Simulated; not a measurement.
Step 10 of a relaxation of a melt-quenched model of amorphous Ta20O30. It is a model cell: composition and starting density were chosen by hand, and all elements were melted together.

```yaml
crystal:
  lattice:
    - [8.71384, 0.00000, 0.00000]
    - [0.00000, 8.71384, 0.00000]
    - [0.00000, 0.00000, 8.71384]
  atoms:
    - { symbol: Ta, position: [0.58658, 0.60382, 0.04607] }
    - { symbol: Ta, position: [0.63055, 0.96351, 0.88566] }
    - { symbol: Ta, position: [0.57958, 0.22389, 0.09706] }
    - { symbol: Ta, position: [0.42455, 0.10203, 0.68082] }
    - { symbol: Ta, position: [0.60393, 0.90183, 0.20746] }
    - { symbol: Ta, position: [0.92148, 0.74926, 0.19290] }
    - { symbol: Ta, position: [0.96534, 0.50439, 0.55231] }
    - { symbol: Ta, position: [0.23713, 0.34351, 0.54627] }
    - { symbol: Ta, position: [0.84208, 0.29410, 0.28378] }
    - { symbol: Ta, position: [0.15053, 0.61058, 0.77772] }
    - { symbol: Ta, position: [0.25825, 0.04440, 0.27759] }
    - { symbol: Ta, position: [0.34421, 0.79727, 0.94426] }
    - { symbol: Ta, position: [0.22303, 0.45471, 0.09038] }
    - { symbol: Ta, position: [0.12463, 0.94188, 0.69995] }
    - { symbol: Ta, position: [0.24498, 0.67237, 0.48525] }
    - { symbol: Ta, position: [0.79543, 0.85030, 0.59506] }
    - { symbol: Ta, position: [0.47808, 0.56042, 0.72184] }
    - { symbol: Ta, position: [0.82576, 0.38942, 0.97318] }
    - { symbol: Ta, position: [0.90536, 0.03244, 0.05280] }
    - { symbol: Ta, position: [0.55141, 0.50617, 0.41322] }
    - { symbol: O, position: [0.78732, 0.49820, 0.38443] }
    - { symbol: O, position: [0.75898, 0.16619, 0.91581] }
    - { symbol: O, position: [0.56259, 0.74352, 0.84802] }
    - { symbol: O, position: [0.23652, 0.21830, 0.15807] }
    - { symbol: O, position: [0.04130, 0.65525, 0.38059] }
    - { symbol: O, position: [0.21920, 0.89383, 0.47736] }
    - { symbol: O, position: [0.63930, 0.64469, 0.58235] }
    - { symbol: O, position: [0.96374, 0.74577, 0.70346] }
    - { symbol: O, position: [0.19187, 0.16271, 0.68348] }
    - { symbol: O, position: [0.44930, 0.41577, 0.10280] }
    - { symbol: O, position: [0.75209, 0.08849, 0.23372] }
    - { symbol: O, position: [0.62832, 0.45797, 0.85662] }
    - { symbol: O, position: [0.05338, 0.94334, 0.21809] }
    - { symbol: O, position: [0.53378, 0.67021, 0.26841] }
    - { symbol: O, position: [0.46793, 0.34618, 0.61485] }
    - { symbol: O, position: [0.30666, 0.47487, 0.35843] }
    - { symbol: O, position: [0.60816, 0.29814, 0.32419] }
    - { symbol: O, position: [0.77770, 0.82095, 0.35886] }
    - { symbol: O, position: [0.82668, 0.62205, 0.02677] }
    - { symbol: O, position: [0.21732, 0.40520, 0.88523] }
    - { symbol: O, position: [0.35660, 0.88059, 0.16920] }
    - { symbol: O, position: [0.47721, 0.15974, 0.89090] }
    - { symbol: O, position: [0.00354, 0.41254, 0.14377] }
    - { symbol: O, position: [0.06544, 0.98602, 0.90510] }
    - { symbol: O, position: [0.59966, 0.97479, 0.62277] }
    - { symbol: O, position: [0.92106, 0.43972, 0.75870] }
    - { symbol: O, position: [0.35950, 0.14230, 0.44769] }
    - { symbol: O, position: [0.02748, 0.30783, 0.43531] }
    - { symbol: O, position: [0.93095, 0.01483, 0.57840] }
    - { symbol: O, position: [0.14369, 0.67263, 0.04733] }
```

These are PBE, scalar-relativistic without spin-orbit coupling (plane waves to 420 eV, PAW) values and carry that method's errors. Sampling: one k-point at (1/4, 1/4, 1/4); Fermi-Dirac width 0.1 eV; no spin polarisation.

Problem. Predict the force on each atom.

Solution. 
| atom | Fx | Fy | Fz |
|---|---|---|---|
| Ta1 | 0.06 | -0.05 | -0.05 |
| Ta2 | 0.06 | -0.03 | -0.01 |
| Ta3 | -0.02 | -0.07 | -0.12 |
| Ta4 | -0.08 | 0.06 | 0.05 |
| Ta5 | 0.02 | 0.08 | -0.07 |
| Ta6 | -0.03 | 0.01 | 0.05 |
| Ta7 | -0.04 | -0.22 | -0.16 |
| Ta8 | -0.09 | -0.21 | 0.15 |
| Ta9 | 0.00 | 0.07 | 0.08 |
| Ta10 | -0.10 | -0.04 | -0.08 |
| Ta11 | -0.03 | -0.17 | 0.11 |
| Ta12 | 0.02 | -0.03 | 0.14 |
| Ta13 | -0.08 | -0.08 | 0.07 |
| Ta14 | 0.17 | 0.32 | -0.09 |
| Ta15 | 0.07 | -0.03 | 0.06 |
| Ta16 | 0.02 | 0.25 | 0.05 |
| Ta17 | -0.02 | -0.07 | 0.03 |
| Ta18 | 0.03 | 0.01 | -0.11 |
| Ta19 | 0.09 | -0.05 | -0.07 |
| Ta20 | 0.00 | 0.08 | -0.13 |
| O21 | -0.03 | 0.05 | -0.03 |
| O22 | -0.02 | 0.03 | -0.04 |
| O23 | -0.01 | 0.09 | 0.00 |
| O24 | 0.01 | 0.09 | -0.04 |
| O25 | -0.06 | 0.01 | -0.03 |
| O26 | -0.04 | 0.11 | 0.11 |
| O27 | 0.03 | -0.06 | 0.01 |
| O28 | -0.48 | -0.27 | -0.22 |
| O29 | 0.15 | 0.24 | -0.08 |
| O30 | -0.07 | 0.13 | -0.02 |
| O31 | 0.08 | 0.14 | 0.13 |
| O32 | 0.02 | -0.05 | 0.04 |
| O33 | -0.06 | -0.03 | 0.02 |
| O34 | 0.04 | -0.06 | 0.07 |
| O35 | 0.00 | 0.11 | 0.02 |
| O36 | 0.10 | 0.00 | -0.03 |
| O37 | 0.00 | -0.06 | -0.02 |
| O38 | -0.04 | -0.02 | 0.00 |
| O39 | -0.03 | 0.03 | 0.03 |
| O40 | 0.12 | 0.06 | -0.03 |
| O41 | -0.04 | 0.07 | 0.02 |
| O42 | 0.04 | -0.02 | -0.04 |
| O43 | -0.06 | -0.02 | 0.03 |
| O44 | 0.12 | 0.16 | 0.14 |
| O45 | 0.10 | 0.02 | 0.02 |
| O46 | 0.12 | 0.05 | 0.04 |
| O47 | -0.03 | -0.03 | -0.14 |
| O48 | 0.01 | -0.03 | 0.03 |
| O49 | -0.11 | -0.50 | 0.14 |
| O50 | 0.12 | -0.05 | -0.02 |
(forces in eV/Å)
